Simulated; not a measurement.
Start of a relaxation of Sc-slab on GaN-ML (a run towards one local minimum of the spacing) (GaN-ML a predicted or substrate-bound sheet, here free; layers strained to one cell):

```xyz
6
Lattice="3.2070 0.0000 0.0000 -1.6035 2.7774 0.0000 0.0000 0.0000 28.7500" Properties=species:S:1:pos:R:3 pbc="T T T"
Ga     0.0000     1.8516     9.0000
N      1.6035     0.9258     9.0000
Sc     1.6035     0.9258    12.1000
Sc     0.0000     0.0000    14.6500
Sc     1.6035     0.9258    17.2000
Sc     0.0000     0.0000    19.7500
```

Level of theory: PBE (plane waves to 420 eV, PAW). No spin–orbit coupling. Its k-point mesh 15×15×1, Fermi–Dirac width 0.05 eV. A dipole correction is on.

Without a dispersion term the force test is met over a range of spacings. Held fixed: the whole cell; x and y of atoms 5, 6 are held; free forces relaxed under 0.012 eV/Å.

Question: What does it relax into, and how much energy is released?

Answer: The energy falls by 0.453 eV, and the end has space group P3m1, which the start had and the run cannot lower; the largest move of an atom within the cell is 0.450 Å (Sc3).

```xyz
6
Lattice="3.2070 0.0000 0.0000 -1.6035 2.7774 0.0000 0.0000 0.0000 28.7500" Properties=species:S:1:pos:R:3 pbc="T T T"
Ga     0.0000     1.8516     9.4135
N      1.6035     0.9258     9.2908
Sc     1.6035     0.9258    11.6501
Sc     0.0000     0.0000    14.4679
Sc     1.6035     0.9258    17.1472
Sc     0.0000     0.0000    19.7305
```
